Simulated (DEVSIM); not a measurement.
Device: TiN/Al2O3/SiO2/n-Si capacitor, at 400 K.

| layer (left to right) | material | thickness (nm) | Nd (cm⁻³) |
|---|---|---|---|
| 1 | Al2O3 | 18.0 | - |
| 2 | SiO2 | 1.50 | - |
| 3 | Si | 930 | 3.8e17 |

Metal gate on the left, work function 4.7 eV. Fixed charge at the semiconductor interface 0 cm⁻² (in units of +e); no interface traps.

This is a model device: material constants are rounded textbook-type values typed into the input, and sizes, dopings and lifetimes were drawn at random. Values at 300 K; Nc and Nv go as T^1.5, mobilities as T to minus their exponent, the gap by Varshni's rule with the affinity fixed.

```tsv
parameter	Al2O3	SiO2	Si
gap (eV)	6.8	9	1.124
affinity (eV)	1.35	0.9	4.05
permittivity	9	3.9	11.7
Nc (cm⁻³)	-	-	2.86e19
Nv (cm⁻³)	-	-	3.1e19
Varshni α (eV/K)	-	-	0.000473
Varshni β (K)	-	-	636
```

Simulated with DEVSIM: 1D Poisson equation in equilibrium, Boltzmann statistics, complete ionisation; no quantum confinement or tunnelling. Metal contacts follow the ideal Schottky-Mott rule: no Fermi-level pinning, no interface dipoles.

The substrate doping was swept, all else fixed.

```json
[
 {"substrate doping (cm^-3)": "1.9e16", "minimum of the low-frequency capacitance (μF/cm²)": "0.0547", "flat-band voltage (V)": "0.38"},
 {"substrate doping (cm^-3)": "3.8e16", "minimum of the low-frequency capacitance (μF/cm²)": "0.0731", "flat-band voltage (V)": "0.41"},
 {"substrate doping (cm^-3)": "7.6e16", "minimum of the low-frequency capacitance (μF/cm²)": "[?]", "flat-band voltage (V)": "0.43"},
 {"substrate doping (cm^-3)": "1.9e17", "minimum of the low-frequency capacitance (μF/cm²)": "0.119", "flat-band voltage (V)": "0.46"},
 {"substrate doping (cm^-3)": "3.8e17", "minimum of the low-frequency capacitance (μF/cm²)": "0.146", "flat-band voltage (V)": "0.49"},
 {"substrate doping (cm^-3)": "7.6e17", "minimum of the low-frequency capacitance (μF/cm²)": "0.173", "flat-band voltage (V)": "0.51"}
]
```

What belongs in the gaps?


- 7.6e16, minimum of the low-frequency capacitance (μF/cm²): 0.0883
